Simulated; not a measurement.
An input for Sc 2H with hex-perfect stacking, 2 layers:

Input:
```yaml
crystal:
  lattice:
    - [3.318553204, 0.000000029, 0.0]
    - [-1.659276627, 2.873951363, 0.0]
    - [0.0, 0.0, 5.186102651]
  atoms:
    - { symbol: Sc, position: [0.0, 0.0, 0.0] }
    - { symbol: Sc, position: [0.3333333, 0.6666667, 0.5] }
basis:
  ecutwfc: 420
  ecutrho_ratio: 4
  xc_grid: 2
kpoints:
  mp_grid: { grid: [27, 27, 24] }
hamiltonian:
  xc: pbe
  dispersion: none
  pseudopotentials: { kind: paw }
scf:
  n_extra_bands: 13
  occupations: { method: fermi_dirac, width: 0.1 }
output:
  forces: true
  stress: true
relax:
  f_tol: 0.01
  max_steps: 60
  cell: { fix: [a, b, gamma], stress_tol: 0.03 }
```

Method: PBE (plane waves to 420 eV, PAW). Scalar-relativistic, without spin–orbit coupling. Its k-point mesh 27×27×24, Fermi–Dirac width 0.1 eV.

Question: What does the end of the output print (band table and long remarks left out, numbers rounded to eight decimals)?

Answer: 
```
SCF converged after 7 iterations
Free energy (F): -4271.683440 eV
Harris-Foulkes:  -4271.683440 eV  (|F-HF|=9.09e-13)
Internal energy: -4271.557914 eV  (E = F + TS)
E sigma→0 (E₀):  -4271.620677 eV
Entropy (-TS):   -0.125526 eV (-62.763 meV/atom)
Fermi energy:    9.217720 eV
--- Per-component energies (eV) ---
  E_band       = -338.395525
  E_kinetic    = 520.494157
  E_local      = -1689.724509  (includes V_loc(G=0)·N_el)
  E_nonlocal   = 166.422177
  E_hartree    = 576.931252
  E_xc         = -208.019985
  E_vxc        = -257.434405  (∫ρ·V_xc dr)
  E_paw        = -1910.924328  (= ΣΔE_a)
  E_vpaw       = -232.015469  (= ΣTr[D̂ρ^β])
  E_aug_tail   = 0.000020  (compensation charges beyond the density's cutoff)
  E_ewald      = -1726.736698
  E_smearing   = -0.125526  (= −TS)
  E_closure    = 0.000000  (closes the sum)
  Σ components = -4271.683440   (vs F -4271.683440, Δ=0.00e0)
--- Forces (eV/Å), atoms counted from 1 ---
  atom   1  Sc     0.00000000    0.00000000     0.00000000
  atom   2  Sc    0.00000000     0.00000000    0.00000000
  max |Σ_I F_I| component: 9.25e-18 eV/Å
--- Stress (GPa, compression-positive) ---
       -0.021880       0.000000      0.000000
        0.000000      -0.021880      0.000000
       0.000000      0.000000      -0.012265
  P = ⅓ Tr σ = -0.0187 GPa (-0.187 kbar)
--- Relaxed structure (1 steps of the walk, 1 accepted, 1 SCFs on fresh bases) ---
  F+E_penalty+E_count = -4271.68343967 eV   max|allowed force component| = 6.939e-17 eV/Å   (the final SCF, on the basis selected at the relaxed cell)
  cell:  # Å, volume = 49.4617 Å³
    - [3.31855320, 2.89337566e-8, 0.0]
    - [-1.65927663, 2.87395136, 0.0]
    - [0.0, 0.0, 5.18610265]
  atoms:
    - { symbol: Sc, position: [0.0, 0.0, 0.0] }
    - { symbol: Sc, position: [0.33333333, 0.66666667, 0.5] }
```

Cost: about 70 core-seconds (a rough figure).
